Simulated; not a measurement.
We consider rock-salt NbN (the cubic δ phase, run without spin polarisation), described by r²SCAN+rVV10 (PAW).

The input as run:

Input:
```yaml
crystal:
  lattice:
    - [0.0, 2.1867715884, 2.1867715884]
    - [2.1867715884, 0.0, 2.1867715884]
    - [2.1867715884, 2.1867715884, 0.0]
  atoms:
    - { symbol: Nb, position: [0.0, 0.0, 0.0] }
    - { symbol: N, position: [0.5, 0.5, 0.5] }
basis:
  ecutwfc: 560
  ecutrho_ratio: 4
  xc_grid: 3
kpoints:
  mp_grid: { grid: [22, 22, 22] }
hamiltonian:
  xc: r2scan
  dispersion: rvv10
  pseudopotentials: { kind: paw }
scf:
  occupations: { method: fermi_dirac, width: 0.05 }
  convergence: { dr2_threshold: 0.0000000002 }
output:
  forces: true
  stress: true
  eigenvalues: true
```

### Question
How many irreducible k-points, plane waves at Γ does the program set up, and what pressure does the run end with?

### Answer
328 irreducible k-points, 609 plane waves at Γ; P = 6.95 GPa, so the cell is compressed on average and its volume would grow at this level.

Output (set-up and result lines):

```
Crystal: 2 atoms, lattice volume = 20.914 Å³
Basis set: ecut = 560 eV, 609 PW (Γ), exchange–correlation on 72×72×72 points (27 copies of the dense FFT grid, shifted against one another)
Bands: 13, of which v1, the nominal top of the filled ones, is band 9 counted from 1 (8 counted from 0)
Symmetry: 48 space group operations
Space group: Fm-3m (ITA 225), of the structure as read, at distance tolerance 2.8e-5 Å
k-points: 328 of 10648
Functional: x = r2scan, c = r2scan + rvv10(b = 11.95, C = 0.0093); τ floored in thin density (d = 2e-4 eV/Å³)
SCF iter   1: F=—  HF=-4949.047079 eV  |F-HF|=—  |Δ(HF+E_count)|=         —  Δρ=1.33e-2  dr2=3.75e-2  dr2_τ=1.40e-1
SCF iter   2: F=—  HF=-4949.073722 eV  |F-HF|=—  |Δ(HF+E_count)|=   2.66e-2  Δρ=7.00e-3  dr2=6.30e-3  dr2_τ=7.96e-4
  ...
SCF iter   8: F=—  HF=-4949.073405 eV  |F-HF|=—  |Δ(HF+E_count)|=  4.07e-10  Δρ=1.39e-6  dr2=3.81e-10  dr2_τ=1.35e-11
SCF iter   9: F=-4949.073405 eV  HF=-4949.073405 eV  |F-HF|=1.82e-12  |Δ(HF+E_count)|=  4.55e-12  Δρ=8.57e-8  dr2=7.12e-13  dr2_τ=3.56e-13
SCF 1 converged in 9 iterations: F = -4949.073405 eV  dr2 = 7.12e-13
SCF converged after 9 iterations
Free energy (F): -4949.073405 eV
Internal energy: -4949.065533 eV  (E = F + TS)
E sigma→0 (E₀):  -4949.069469 eV
Fermi energy:    21.024733 eV
--- Forces (eV/Å), atoms counted from 1 ---
  atom   1  Nb    -0.00000000    -0.00000000    -0.00000000
  atom   2  N      0.00000000    -0.00000000    -0.00000000
--- Stress (GPa, compression-positive) ---
        6.952415      -0.000000       0.000000
        0.000000       6.952415       0.000000
        0.000000       0.000000       6.952415
  P = ⅓ Tr σ = 6.9524 GPa (69.524 kbar)
```

The cell is one volume of an energy–volume scan, off the minimum.

The PAW data were made under PBE.

Note: symmetry holds this phase in the static calculation, where it need not be a minimum.
